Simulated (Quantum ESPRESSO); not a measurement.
**Refining one setting for the (111) slab of Tl (cut from a parent of space group no. 194; 6 atoms in the cell)**

```yaml
crystal:
  lattice:
    - [5.91279, 0.00000, 0.00000]
    - [2.95640, 5.76986, 0.00000]
    - [0.00000, 0.00000, 20.17600]
  atoms:
    - { symbol: Tl, position: [0.02139, 0.16556, 0.43791] }
    - { symbol: Tl, position: [0.91618, 0.70931, 0.39651] }
    - { symbol: Tl, position: [0.56515, 0.07804, 0.52070] }
    - { symbol: Tl, position: [0.45993, 0.62180, 0.47930] }
    - { symbol: Tl, position: [0.10890, 0.99053, 0.60349] }
    - { symbol: Tl, position: [0.00369, 0.53429, 0.56209] }
```

Method: PBE, GBRV 1.5 ultrasoft (PBE) pseudopotentials (plane waves; Quantum ESPRESSO).

The starting cell comes from a database of computed structures (which also holds hypothetical and non-ambient phases and stackings), without a prior relaxation at this level. The slab is cut from that crystal, and its faces are unrelaxed. Its lattice was rescaled in the plane by a random factor within 2.5 % of one. Without a gap this mesh is coarse (it stands for a supercell whose shortest in-plane vector is 18 Å).

Held fixed: ecutwfc = 40 Ry; ecutrho = 200 Ry; occupations = smearing; smearing = gaussian; degauss = 0.0099958 Ry; potentials = {Tl: tl_pbe_v1.2.uspp.F.UPF}; K_POINTS = automatic 3 3 1 0 0 0; conv_thr = 1e-10 Ry; mixing_beta = 0.3.

ΔF is the free energy per atom less that of the last row (28.0).

| vacuum between outermost atoms (Å) | ΔF (meV/atom) | largest force (eV/Å) | plane waves | iterations |
|---|---|---|---|---|
| 3.0 | -139.6 | 0.656 | 7070 | 14 |
| 4.0 | -81.7 | 0.519 | 8064 | 15 |
| 5.0 | -36.1 | 0.447 | 9034 | 14 |
| 6.0 | -15.1 | 0.417 | 10033 | 15 |
| 8.0 | -2.2 | 0.397 | 11990 | 15 |
| 10.0 | -0.29 | 0.392 | 13987 | 14 |
| 12.0 | -0.28 | 0.393 | 15924 | 14 |
| 15.0 | -0.22 | 0.393 | 18883 | 16 |
| 16.0 | -0.27 | 0.392 | 19874 | 15 |
| 18.0 | 0.04 | 0.393 | 21828 | 16 |
| 22.0 | 0.02 | 0.392 | 25753 | 16 |
| 28.0 | 0.00 | 0.392 | 31653 | 16 |

Energy within 0.5 meV/atom of the last row: from vacuum between outermost atoms (Å) = 10.0 on; the one before it is off by 2.2 meV/atom.

Largest force within 0.02 eV/Å of the last row: from vacuum between outermost atoms (Å) = 8.0 on; the one before it is off by 0.025 eV/Å. The value it settles on is 0.392 eV/Å at this level of theory and with the other settings as held.
